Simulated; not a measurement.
Migration barriers: interstitial H in monoclinic ZrO2 with all lengths changed by -1 %, charge state +1

Defect: interstitial H in monoclinic ZrO2 with all lengths changed by -1 %, charge state +1. These are PBE, PAW (plane waves to 420 eV) values and carry that method's errors.

Settings: 96 host sites, the strained lattice (strain from the relaxed PBE one, atoms relaxed), the Γ point alone, smearing 0.01 eV, spin-restricted, no image-charge correction. Static, classical nuclei. The charge state is imposed; whether it is stable for some Fermi level was not computed. Sites that were not tried may lie lower.

Barriers: single points on a 2×2×2 k-point mesh shifted by half a step at the bands' geometries.

```tsv
Route	Start site over the lowest site run (eV)	Hop (Å)	Forward barrier (eV)	Backward barrier (eV)	Neighbours at the start	Neighbours at the saddle	Saddle order	Forward, on the band's own sampling (eV)
H moves alone to another site	0.00	2.18	0.38	0.30	O at 0.99, O at 1.88 Å	O at 1.19, O at 1.26; Zr at 2.13 Å	not checked	0.38
H moves alone to another site	0.00	2.54	1.32	1.32	O at 0.99, O at 1.89 Å	2 O at 1.28 Å	not checked, on a symmetry element	1.34
```

Paths come from climbing-image nudged elastic band runs.  A band can be held on a symmetry element, so unchecked saddle points there may be too high. A further band (H moves alone to another site, 2.14 Å) gave 0.30 eV forward on its own sampling, 0.38 eV above the lowest site run, but the program raised a warning about an end point of the band, so it is not taken as a result.

The whole set of runs took about 4 core-hours (a rough figure).
